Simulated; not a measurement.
## HfO2, response to strain

Base system: HfO2 in the fluorite structure (space group Fm-3m, No. 225).

```xyz
3
Lattice="0.0000 2.5219 2.5219 2.5219 0.0000 2.5219 2.5219 2.5219 0.0000" Properties=species:S:1:pos:R:3 pbc="T T T"
Hf     0.0000     0.0000     0.0000
O      1.2609     1.2609     1.2609
O      3.7828     3.7828     3.7828
```

Strains are applied to the cell and any free atomic positions relax.

Computed with DFT with PBEsol, PAW potentials and a 420 eV plane-wave cutoff, scalar-relativistic without spin-orbit coupling.

Notes on the quantities. energy relative to the base: free energy F.

```json
[
 {"variant": "base", "electron mass": "1.1 mₑ along k, 0.70 mₑ across (at X)", "band gap": "3.69 eV", "energy relative to the base": "0 meV/atom", "shortest interatomic distance": "2.184 Å"},
 {"variant": "isotropic strain −3.00 %", "electron mass": "1.0 mₑ along k, 0.66 mₑ across (at X)", "band gap": "3.89 eV", "energy relative to the base": "+79 meV/atom", "shortest interatomic distance": "2.118 Å"},
 {"variant": "isotropic strain −2.00 %", "electron mass": "1.0 mₑ along k, 0.68 mₑ across (at X)", "band gap": "3.82 eV", "energy relative to the base": "+34 meV/atom", "shortest interatomic distance": "2.140 Å"},
 {"variant": "isotropic strain −1.50 %", "electron mass": "–", "band gap": "3.79 eV", "energy relative to the base": "+19 meV/atom", "shortest interatomic distance": "2.151 Å"},
 {"variant": "isotropic strain −1.00 %", "electron mass": "1.1 mₑ along k, 0.69 mₑ across (at X)", "band gap": "3.75 eV", "energy relative to the base": "+8.2 meV/atom", "shortest interatomic distance": "2.162 Å"},
 {"variant": "isotropic strain −0.50 %", "electron mass": "1.1 mₑ along k, 0.69 mₑ across (at X)", "band gap": "…", "energy relative to the base": "+2.1 meV/atom", "shortest interatomic distance": "2.173 Å"},
 {"variant": "isotropic strain +0.50 %", "electron mass": "1.1 mₑ along k, 0.71 mₑ across (at X)", "band gap": "3.65 eV", "energy relative to the base": "+2.0 meV/atom", "shortest interatomic distance": "2.195 Å"},
 {"variant": "isotropic strain +1.00 %", "electron mass": "1.2 mₑ along k, 0.71 mₑ across (at X)", "band gap": "3.62 eV", "energy relative to the base": "+7.7 meV/atom", "shortest interatomic distance": "2.206 Å"},
 {"variant": "isotropic strain +2.00 %", "electron mass": "1.2 mₑ along k, 0.73 mₑ across (at X)", "band gap": "…", "energy relative to the base": "+30 meV/atom", "shortest interatomic distance": "2.228 Å"},
 {"variant": "isotropic strain +3.00 %", "electron mass": "1.3 mₑ along k, 0.74 mₑ across (at X)", "band gap": "3.48 eV", "energy relative to the base": "+65 meV/atom", "shortest interatomic distance": "2.250 Å"}
]
```

Task: Complete the table.

Result: 
- isotropic strain −0.50 %, band gap: 3.72 eV
- isotropic strain +2.00 %, band gap: 3.55 eV

With Hf present, leaving out spin-orbit coupling can change the band edges. Masses are band curvatures over ±0.01 Å⁻¹ around the edge. Along k means along the line from Γ to the band edge. Whether these cells are dynamically stable was not tested. This is not the structure that HfO2 has at room temperature and ambient pressure.
